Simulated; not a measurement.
PbI2: response to strain

Take PbI₂ in the CdI2 type structure (space group P-3m1, No. 164; a = 4.5593 Å, c = 6.9727 Å) as the base. Axes: x lies along a and z along c of the hexagonal cell.

Strains are applied to the cell and any free atomic positions relax.

Levels (PAW, earlier PAW set): PBE-D3(BJ) (420 eV, spin-orbit coupling left out); r2SCAN (500 eV, no SOC); HSE06 (420 eV, without spin-orbit coupling); PBE+SOC (420 eV, noncollinear with spin-orbit coupling).

Band gaps by level, all at the geometries relaxed with PBE-D3(BJ):

```json
[
 {"case": "base", "PBE-D3(BJ)": "2.19 eV", "r2SCAN": "2.58 eV", "HSE06": "2.89 eV", "PBE+SOC": "1.38 eV"},
 {"case": "isotropic strain −4.84 %", "PBE-D3(BJ)": "1.90 eV", "r2SCAN": "2.30 eV", "HSE06": "2.53 eV", "PBE+SOC": "1.06 eV"},
 {"case": "strain tensor (xx, yy, zz, yz, xz, xy) = (+1.07, +1.49, −1.88, −0.72, +1.59, −0.06) %", "PBE-D3(BJ)": "2.15 eV", "r2SCAN": "2.53 eV", "HSE06": "2.85 eV", "PBE+SOC": "1.36 eV"}
]
```

Single points use the geometry relaxed with PBE-D3(BJ). The hybrid gap comes from the SCF mesh plus the semilocal run's edge points and a few special points and is an upper bound. The spin-orbit shifts are approximate. Spin-orbit coupling, missing from the scalar runs, can matter with I and Pb. Stability against distortions was not tested.
